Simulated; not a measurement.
**H on the 1x1 (111) surface of fcc Ag, one in a 1x1 cell, started at the site 'bridge Ag-Ag (span 2.9 Å)'**

All values below come from PBE (plane waves to 420 eV, PAW).

Set-up: 5 atoms, 7.1 Å thick at the start under the adsorbate (thin: gaps and levels are the slab's own); mesh 12x12x1; 0.1 eV smearing; dipole correction on; 2 atoms held, the rest relaxed; symmetry of the start imposed; no spin, no spin-orbit, no U, no dispersion correction. At the end it is bonded to 2 Ag. In PBE this state lies 0.20 eV over the lowest of the starts that converged ('hollow Ag-Ag-Ag over Ag at depth 4.7 Å').

The adsorption energy against ½ H2(g) comes out as 0.46 eV, the work function of the top face is 5.32 eV and the change of the work function is 0.88 eV. The change of the step from the bottom to the top vacuum level, against the clean slab is 0.88 eV, the energy released by relaxation is 0.010 eV and the height of the binding atom over the mean of the host atoms within 0.3 Å of the top one comes out as 1.025 Å. The nearest host atoms of the binding atom is Ag at 1.79 Å, Ag at 3.57 Å, Ag at 5.93 Å, the largest move of a host atom is 0.11 Å and the cost comes out as around 100 core-seconds (rough).

A negative adsorption energy means that the adsorbate is more stable on the surface than in its reference.
